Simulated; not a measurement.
We look at the formation energy of SiO (Pnma) from the elements. Reaction: Si (diamond) + 1/2 O2 (gas) → SiO (Pnma). A negative value means that the right-hand side lies lower. The value is per atom of the solid.

SiO (Pnma), 8 atoms in the cell; this is a structure built by hand that this text hasn't matched to a measured one; metallic (partly filled levels) with PBE, k-point mesh 12×10×4 on the run's own vectors.
```yaml
crystal:
  lattice:
    - [0.00000, 2.59605, 0.00000]
    - [0.00000, 0.00000, 4.50800]
    - [8.03344, 0.00000, 0.00000]
  atoms:
    - { symbol: Si, position: [0.25000, 0.55110, 0.87629] }
    - { symbol: Si, position: [0.75000, 0.44890, 0.12371] }
    - { symbol: Si, position: [0.75000, 0.05110, 0.62371] }
    - { symbol: Si, position: [0.25000, 0.94890, 0.37629] }
    - { symbol: O, position: [0.25000, 0.86797, 0.73773] }
    - { symbol: O, position: [0.75000, 0.13203, 0.26227] }
    - { symbol: O, position: [0.75000, 0.36797, 0.76227] }
    - { symbol: O, position: [0.25000, 0.63203, 0.23773] }
```

Si (diamond, Fd-3m), 2 atoms in the cell, k-point mesh 10×10×10 on the run's own vectors. Conventional cell: a = b = c = 5.4210 Å, α = β = γ = 90.00°.

An isolated O2 molecule (triplet) in a box of 11 × 11 × 13 Å.

All numbers come from an electronic-structure code, plane waves with PAW, its PAW set soft_1, cutoff 420 eV, 500 eV for r2SCAN. The structures are at rest with PBE+D3(BJ); other levels are single points on them. HSE06 runs on coarser k-point meshes, mended by the PBE difference between the two meshes. Neutral cells; Fermi-Dirac smearing of at most 0.05 eV in the solids, energies taken to zero width. The lattices are those relaxed with PBE+D3(BJ), so at other levels the solids can be strained, which adds to the spread. A dispersion term (D3(BJ), or D4 for r2SCAN) was computed beside these levels and is taken off wherever the name lacks it. Space groups of crystals are read within 0.01 Å. No zero-point or thermal terms. The structures are the rest points that the relaxations reached, not proven lowest.

What is the computed value (PBE+D3(BJ))?

-1.44 eV/atom, for Si (diamond) + 1/2 O2 (gas) → SiO (Pnma).

How does the value move with the functional?


| Functional | value (eV/atom) | less PBE+D3(BJ) |
|---|---|---|
| PBE | -1.37 | 0.07 |
| r2SCAN | -1.49 | -0.05 |
| HSE06 | -1.40 | 0.04 |

The levels shown span 0.12 eV/atom, from r2SCAN (-1.49) to PBE (-1.37).
